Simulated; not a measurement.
Zinc-blende BP, lowered to Imm2 by stress: band-edge transport data

Data:

```xyz
2
Lattice="0.0124 2.2720 2.2545 2.2720 0.0124 2.2545 2.2844 2.2844 0.0000" Properties=species:S:1:pos:R:3 pbc="T T T"
B      0.0000     0.0000     0.0022
P      1.1422     1.1422     1.1250
```

Level of theory: r2SCAN with spin-orbit coupling, rigid bands (plane waves, PAW). Condition of this run: uniaxial stress along [110] of -4 GPa (compression positive) (the target of the relaxation). Cell: cell and atoms relaxed with PBEsol, then loaded as said.

```
Item                                                                                                                                                              Result
---------------------------------------------------------------------------------------------------------------------------------------  -------------------------------
band gap                                                                                                                                                         1.27 eV
electron conductivity mass (300 K, dilute)                                                                                               0.23 (x), 0.23 (y), 1.49 (z) mₑ
hole conductivity mass (300 K, dilute)                                                                                                   0.37 (x), 0.37 (y), 0.42 (z) mₑ
effective density of states N_c (300 K)                                                                                                                      1.5e19 cm⁻³
effective density of states N_v (300 K)                                                                                                                      9.6e18 cm⁻³
density-of-states mass, electrons                                                                                                                                0.69 mₑ
density-of-states mass, holes                                                                                                                                    0.53 mₑ
Seebeck coefficient, n-type 1e19 cm⁻³, 300 K                                                                                                                   -272 μV/K
best n-type power factor at 300 K for τ = 10 fs (best axis; densities from 1e16 to 1e21 cm⁻³ tried, whether or not they can be reached)     19.0 μW/(cm·K²) at 3e20 cm⁻³
Seebeck coefficient, p-type 1e19 cm⁻³, 300 K                                                                                                                    283 μV/K
best p-type power factor at 300 K for τ = 10 fs (best axis; densities from 1e16 to 1e21 cm⁻³ tried, whether or not they can be reached)     12.5 μW/(cm·K²) at 3e20 cm⁻³
```

Rigid bands; masses and Seebeck coefficients take one relaxation time τ for all states and one kind of carrier; polarons and phonon drag are left out. The masses are given along the cubic axes x, y and z. Equal values along x and y don't mean an isotropic plane: under this load, holes are heavier along [110] than along [1-10], and electrons are lighter. Geometry: cell and atoms relaxed with PBEsol.
